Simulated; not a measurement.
**BeTe: alloy series**

The parent structure is BeTe in the zinc blende structure (space group F-43m, No. 216; a = 5.657 Å).

The other end (x = 1) is SrTe in the zinc blende structure (space group F-43m, No. 216; a hypothetical phase, not in the database extracts checked): 51.65 Å³/atom, gap 3.23 eV; this end may not be an ambient phase.

Sr replaces a fraction x of Be; each row is one arrangement (x, atoms in the cell, starting space group or random), fully relaxed.

Calculations: Kohn–Sham DFT with the r2SCAN functional, run with PAW and 500 eV plane waves, without spin-orbit coupling.

Notes on the quantities. bowing parameter b of this ordering: Eg = [1−x] Eg[0] + x Eg[1] − b x [1−x]; gap character: in this cell's own zone, which can be folded.

```csv
variant,bowing parameter b of this ordering,gap character
"x(Sr) = 0.25, 8 atoms, P-43m",1.9 eV,direct at Γ
"x(Sr) = 0.333, 6 atoms, I-4m2",5.0 eV,"indirect, M → Γ"
"x(Sr) = 0.5, 8 atoms, R3m",3.9 eV,direct at Γ
"x(Sr) = 0.5, 8 atoms, Pmn2_1",6.5 eV,direct at Γ
"x(Sr) = 0.75, 8 atoms, Pmm2",4.2 eV,"indirect, Z → Γ"
```

These are small ordered cells, not random alloys; other orderings at the same x differ. With Te present, leaving out spin-orbit coupling can change the band edges. Stability against distortions was not tested. Under x(Sr) = 0.5, 8 atoms, Pmn2_1 the cell changed shape so far that it is another structure. k-point labels follow each cell's own Brillouin zone.
